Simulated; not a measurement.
For TiO2 (I4₁/amd, No. 141, 6 atoms in the cell; start mp-34688; metastable phase), PBE-D3(BJ) (plane waves, PAW) gives:

| Quantity | Value |
|---|---|
| lattice parameter a | 3.787 Å |
| c axis length | 9.573 Å |
| cohesive energy | 7.11 eV/atom |

**Question.** What does r²SCAN+rVV10 (PAW) give for the same quantities?

**Answer.** 
- lattice constant a: 3.775 Å (falls by 0.3 %)
- lattice parameter c: 9.530 Å (decreases by 0.4 %)
- cohesive energy: 6.91 eV/atom (falls by 0.20 eV/atom)

Changes are worked out from the printed values.

Unless a cell is named, each level is at its own relaxed cell (PBE-D3(BJ) 11.44, r²SCAN+rVV10 11.32 Å³/atom).

Caveats: the relaxation could not lower the start's symmetry, so the cell can be a saddle point above a distorted one (PBE-D3(BJ), r²SCAN+rVV10). The program's density-functional and Hartree–Fock values are scalar-relativistic unless marked +SOC, with PAW data made under PBE.

A start named mp-… is a Materials Project structure, which need not be a measured phase.
